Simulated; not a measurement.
BP (R3m), PBEsol with spin-orbit coupling, rigid bands: Condition of this run: uniaxial stress along [111] of -1 GPa (compression positive) (the target of the relaxation). band gap 1.09 eV, N_c = 4.05e19 cm⁻³ and N_v = 1.93e19 cm⁻³ at 300 K, conductivity masses of 0.329 mₑ (electrons) and 0.420 mₑ (holes). Take k_BT = 0.02585 eV.

Q: Find the intrinsic carrier density and the intrinsic Fermi level.

A: n_i = √(N_c N_v) exp(−E_g/2k_BT) = 2.80e19 × exp(−21.08) = 2.0e10 cm⁻³. The level lies (k_BT/2) ln(N_v/N_c) = -10 meV from mid-gap (positive towards the conduction band). Each 0.1 eV added to the gap lowers n_i by a factor of 6.9.

Q: What built-in voltage has an abrupt junction with N_A = 1e17 and N_D = 1e18 cm⁻³, all dopants ionised?

A: V_bi = E_g/e − (k_BT/e) ln(N_c N_v/(N_A N_D)) = 1.09 − 0.02585 × 8.96 = 0.86 V. It follows the computed gap one for one.

Q: What thermal injection velocity √(2k_BT/πm) limits a ballistic channel?

A: 9.38e6 cm/s for electrons and 8.30e6 cm/s for holes, a ratio of √(m_h/m_e) = 1.13, for dilute carriers.

Rigid, parabolic bands with the computed gap; masses take one relaxation time for all states.
